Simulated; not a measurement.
**Fermi-surface data of Ti under load (space group P6/mmm)**

Input:

```
CELL_PARAMETERS angstrom
      4.48225     0.00000     0.00000
     -2.24113     3.88175     0.00000
      0.00000     0.00000     2.80778
ATOMIC_POSITIONS crystal
  Ti 0.00000 0.00000 0.00000
  Ti 0.33333 0.66667 0.50000
  Ti 0.66667 0.33333 0.50000
```

The numbers are results of PBEsol, rigid bands (plane waves, PAW, scalar-relativistic), not measurements. Condition of this run: biaxial stress xx = yy = 2 GPa (compression positive) (the target of the relaxation). Geometry: cell and atoms relaxed with PBEsol, then loaded as said.

* **density of states at the Fermi level**: 2.63 states/(eV·cell), both spins
* **bare Sommerfeld coefficient**: 2.1 mJ/(mol of atoms·K²)
* **Drude plasma energy**: 3.5 eV
* **root-mean-square Fermi velocity**: 2.9e5 m/s
* **resistivity times τ**: 41 ×10⁻²² Ω·m·s

A metal at this level (no band gap); rigid bands, thermally averaged at 300 K, both spins. Spin-orbit coupling is left out. τ is one relaxation time for all states.
